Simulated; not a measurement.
**Input and output of a self-consistent single point for a (100) slab of YN (cut from a parent of space group no. 225; 8 atoms in the cell) (unnamed code)**

Method of the run: PBE (plane waves, PAW; the unnamed code).

Input as run:

Unnamed-code input:
```yaml
# YN
crystal:
  lattice:
    - [3.43342800, 0.00000000, 0.00000000]
    - [-3.43342800, 3.43342800, 0.00000000]
    - [0.00000000, 0.00000000, 21.28339200]
  atoms:
    - { symbol: N, position: [0.00000000, 0.00000000, 0.32889500] }
    - { symbol: N, position: [0.00000000, 0.50000000, 0.44296500] }
    - { symbol: N, position: [0.00000000, 0.00000000, 0.55703500] }
    - { symbol: N, position: [0.00000000, 0.50000000, 0.67110500] }
    - { symbol: Y, position: [0.00000000, 0.00000000, 0.44296500] }
    - { symbol: Y, position: [0.00000000, 0.50000000, 0.32889500] }
    - { symbol: Y, position: [0.00000000, 0.00000000, 0.67110500] }
    - { symbol: Y, position: [0.00000000, 0.50000000, 0.55703500] }
basis:
  ecutwfc: 420.0
kpoints:
  mp_grid: { grid: [9, 9, 1] }
hamiltonian:
  xc: pbe
  pseudopotentials: { kind: paw }
scf:
  occupations: { method: fermi_dirac, width: 0.01 }
output:
  forces: true
  eigenvalues: true
  stress: true
```

Output (repeated stretches shortened):

```
WARN dft: RAYON_NUM_THREADS=1 ignored (pool sized by the plan → 1); use --threads N
Pseudopotentials: kind: paw
Pseudopotential: N, paw, valence charge 5
Pseudopotential: Y, paw, valence charge 11
Crystal: 8 atoms, lattice volume = 250.898 Å³
Basis set: ecut = 420 eV, 4891 PW (Γ), exchange–correlation on 48×72×288 points (8 copies of the dense FFT grid, shifted against one another)
Bands: 40, of which v1, the nominal top of the filled ones, is band 32 counted from 1 (31 counted from 0)
Symmetry: 16 space group operations
Space group: P4/nmm (ITA 129), of the structure as read, at distance tolerance 6.3e-5 Å
k-points: 15 of 81
Initial density: superposition of atomic densities (neutral atoms: chi_scale 0, normalization atom), corrected by the library's trained network
Initial wavefunctions: pseudopotential atomic-orbital guess
Eigensolver: davidson
Functional: x = pbe(κ = 0.804, μ = 0.2195149727645171), c = pbe(β = 0.06672455060314922)
SCF iter   1: F=—  HF=-16942.856605 eV  |F-HF|=—  |Δ(HF+E_count)|=         —  Δρ=1.72e-3  dr2=9.94e-2  ethr=1.77e-3  ⟨swp⟩=13.3  Hψ=3314  notcnv=0  defer=2
all-band conjugate gradients solve this SCF's bands
preconditioner: auto → Resta (q_TF=auto, 2.173 Å⁻¹)
SCF iter   2: F=—  HF=-16942.848674 eV  |F-HF|=—  |Δ(HF+E_count)|=   7.93e-3  Δρ=2.11e-3  dr2=3.35e-2  ethr=1.55e-4  ⟨swp⟩=3.8  Hψ=1052  notcnv=0  defer=45
SCF iter   3: F=—  HF=-16942.844268 eV  |F-HF|=—  |Δ(HF+E_count)|=   4.41e-3  Δρ=6.13e-4  dr2=1.11e-3  ethr=5.23e-5  ⟨swp⟩=2.7  Hψ=821  notcnv=0  defer=45
SCF iter   4: F=—  HF=-16942.844401 eV  |F-HF|=—  |Δ(HF+E_count)|=   1.33e-4  Δρ=3.48e-4  dr2=2.93e-4  ethr=1.73e-6  ⟨swp⟩=2.4  Hψ=833  notcnv=0  defer=45
SCF iter   5: F=—  HF=-16942.844487 eV  |F-HF|=—  |Δ(HF+E_count)|=   8.54e-5  Δρ=1.14e-4  dr2=3.17e-5  ethr=4.57e-7  ⟨swp⟩=3.3  Hψ=880  notcnv=0  defer=45
SCF iter   6: F=—  HF=-16942.844697 eV  |F-HF|=—  |Δ(HF+E_count)|=   2.11e-4  Δρ=4.83e-5  dr2=4.31e-6  ethr=4.95e-8  ⟨swp⟩=2.1  Hψ=903  notcnv=0  defer=45
SCF iter   7: F=—  HF=-16942.844700 eV  |F-HF|=—  |Δ(HF+E_count)|=   2.49e-6  Δρ=1.37e-5  dr2=4.07e-7  ethr=6.73e-9  ⟨swp⟩=2.8  Hψ=995  notcnv=0  defer=45
SCF iter   8: F=-16942.844700 eV  HF=-16942.844700 eV  |F-HF|=3.73e-8  |Δ(HF+E_count)|=   4.72e-7  Δρ=3.68e-6  dr2=3.22e-8  ethr=1.56e-10  ⟨swp⟩=16.8  Hψ=3011  notcnv=0
the search or the solves at the SCF's close seem to have found levels that the self-consistency loop had missed (the run counts 1) …
SCF 1 converged in 8 iterations: F = -16942.844700 eV  dr2 = 3.22e-8
SCF converged after 8 iterations
Free energy (F): -16942.844700 eV
Harris-Foulkes:  -16942.844700 eV  (|F-HF|=3.73e-8)
Internal energy: -16942.844700 eV  (E = F + TS)
E sigma→0 (E₀):  -16942.844700 eV
Entropy (-TS):   -0.000000 eV (-0.000 meV/atom)
Fermi energy:    4.067101 eV
--- Per-component energies (eV) ---
  E_band       = -722.108122
  E_kinetic    = 1744.842904
  E_local      = -36522.798816  (includes V_loc(G=0)·N_el)
  E_nonlocal   = 379.267223
  E_hartree    = 17537.077379
  E_xc         = -940.613405
  E_vxc        = -1110.879298  (∫ρ·V_xc dr)
  E_paw        = -11808.266725  (= ΣΔE_a)
  E_vpaw       = -286.702699  (= ΣTr[D̂ρ^β])
  E_aug_tail   = 0.000385  (compensation charges beyond the density's cutoff)
  E_ewald      = 12667.646354
  E_smearing   = -0.000000  (= −TS)
  E_closure    = 0.000000  (closes the sum)
  Σ components = -16942.844700   (vs F -16942.844700, Δ=0.00e0)
--- Forces (eV/Å), atoms counted from 1 ---
  atom   1  N      0.00000000     0.00000000     0.42350290
  atom   2  N      0.00000000     0.00000000    -0.34981407
  atom   3  N      0.00000000     0.00000000     0.34981407
  atom   4  N      0.00000000     0.00000000    -0.42350290
  atom   5  Y      0.00000000     0.00000000    -0.26240981
  atom   6  Y      0.00000000     0.00000000    -0.11808835
  atom   7  Y      0.00000000     0.00000000     0.11808835
  atom   8  Y      0.00000000     0.00000000     0.26240981
  max |Σ_I F_I| component: 0.00e0 eV/Å
--- Stress (GPa, compression-positive) ---
       -0.604861       0.000000       0.000000
        0.000000      -0.604861       0.000000
        0.000000       0.000000      -0.472291
  P = ⅓ Tr σ = -0.5607 GPa (-5.607 kbar)
  The stress holds the Pulay correction. Without it, at fixed plane waves, as pw.x and ABINIT print it: P = -0.6935 GPa
--- Band table (eV; the first three rows and the last of 15) ---
  k-point 0: bands = ["-37.2874", "-37.2867", "-36.8732", "-36.7867", "-17.6651", "-17.6375", "-17.1857", "-17.0763", "-17.0763", "-17.0655", "-17.0655", "-16.7941", "-16.7941", "-16.7568", "-16.6293", "-16.6293", "-8.9286", "-8.6428", "-8.2996", [...]
  k-point 1: bands = ["-37.2820", "-37.2814", "-36.8659", "-36.7845", "-17.6507", "-17.6422", "-17.2778", "-17.1652", "-17.0667", "-17.0638", "-17.0545", "-16.9104", "-16.7824", "-16.7040", "-16.6947", "-16.6262", "-8.7873", "-8.5252", "-8.1739", [...]
  k-point 2: bands = ["-37.2683", "-37.2679", "-36.8465", "-36.7798", "-17.6690", "-17.6219", "-17.4748", "-17.3736", "-17.1394", "-17.0738", "-17.0318", "-17.0264", "-16.7980", "-16.7507", "-16.6915", "-16.6205", "-8.4293", "-8.2277", "-7.8520", [...]
  k-point 14: bands = ["-37.2036", "-37.2036", "-36.7506", "-36.7480", "-17.5622", "-17.5465", "-17.5335", "-17.5081", "-17.4666", "-17.4629", "-17.2583", "-17.2403", "-17.0272", "-16.9997", "-16.9288", "-16.9099", "-8.5407", "-8.5330", "-8.0127", [...]
```

The run converged in 8 iterations.

The starting cell has typed, rounded lattice constants, without a prior relaxation at this level. The slab is cut from that crystal, and its faces are unrelaxed. Its lattice was rescaled by up to half a per cent. Spin polarisation is off, though cut faces can carry moments; a gap of a slab can lie between surface states.
